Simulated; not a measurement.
# AlB2-type AlB2: cohesive energy by level of theory

No measured value is used here.

```tsv
level (code)	value (eV/atom)	cell (Å³/atom)
LDA	___	8.25
PBE	5.35	8.59
r²SCAN	5.37	8.45
HSE06	5.34	8.46
```

Task: Complete the blanks.

Result: 
- LDA, value (eV/atom): 6.18

Each level is taken at its own relaxed cell. Cutoffs and k meshes differ between the levels. The program's density-functional and Hartree–Fock values are scalar-relativistic unless marked +SOC, with PAW data made under PBE.
